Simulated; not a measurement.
Where the default PAW files enter, the runs use the earlier of the program's two default sets.

By PBEsol, the system below comes out a metal.

Given:

```
CELL_PARAMETERS angstrom
      5.76703     0.00000     0.00000
      2.88351     6.02324    -0.07452
      2.88351    -0.44028     1.60552
ATOMIC_POSITIONS crystal
  Ta 0.00000 0.00000 0.00000
  S  0.60010 0.73323 0.73323
  S  0.39990 0.26677 0.26677
```

Space group of this cell: P-3m1, CdI2 type. This is undistorted 1T-TaS2: the small cell leaves out the charge-density wave that the real crystal forms on cooling, which makes it far less conducting. The cell was relaxed by PBE-D3(BJ); by PBEsol its mean pressure is -1.0 GPa.

The current flows along the normal of the first two printed cell vectors, the (111) plane of the conventional cell. No spin-orbit coupling; the value is a mean over 0.1 eV about the Fermi level.

Q: Estimate the ballistic conductance per area that PBEsol returns for this system.

A: 0.67 × 10¹⁵ S/m² for both spins.
